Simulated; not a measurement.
**The (211) surface of bcc Ta in its 1x1 cell, outermost plane spacing 1.35 Å in the ideal cut**

The numbers are results of PBE (plane waves to 420 eV, PAW), not measurements.

Set-up: 9 atoms, 10.8 Å thick at the start; mesh 13x8x1; 0.1 eV smearing; dipole correction on; all atoms relaxed; symmetry of the start imposed; no spin, no spin-orbit, no U.

The surface energy (mean of both faces) comes out as 2.70 J/m² and the surface energy before relaxation is 2.90 J/m². The work function of the top face is 3.96 eV and the energy released by relaxation is 0.32 eV. The cost is about 6 core-minutes (a rough figure).
